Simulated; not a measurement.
```
CELL_PARAMETERS angstrom
      3.82388     0.00000     0.00000
     -1.91194     3.31158     0.00000
      0.00000     0.00000    40.02000
ATOMIC_POSITIONS crystal
  Se 0.66667 0.33333 0.23385
  Sn 0.00000 0.00000 0.27386
  Se 0.33333 0.66667 0.31389
  Se 0.66667 0.33333 0.38462
  Sn 0.33333 0.66667 0.42473
  Se 0.00000 0.00000 0.46468
  Se 0.66667 0.33333 0.53538
  Sn 0.00000 0.00000 0.57548
  Se 0.33333 0.66667 0.61544
  Se 0.66667 0.33333 0.68598
  Sn 0.33333 0.66667 0.72608
  Se 0.00000 0.00000 0.76601
```

Calculation: PBE+D3(BJ) (plane waves to 420 eV, PAW). No spin–orbit coupling. Its k-point mesh 9×9×1, Fermi–Dirac width 0.01 eV. A dipole correction is on.

Q: Name the layers and their stacking, and give its gap.

A: 4 layers of SnSe2, started at antiparallel, shifted by (1/3,2/3) (SnSe2 octahedral (1T); facing atoms over hollows or bridges).
The step of the vacuum level across the stack (top less bottom) comes out as -0.09 eV, the PBE gap over the mesh and listed points off it is 0.41 eV, indirect (lowest direct gap 0.69 eV) and the valence and conduction edges under the vacuum level of the lower face is 5.89 and 5.48 eV.
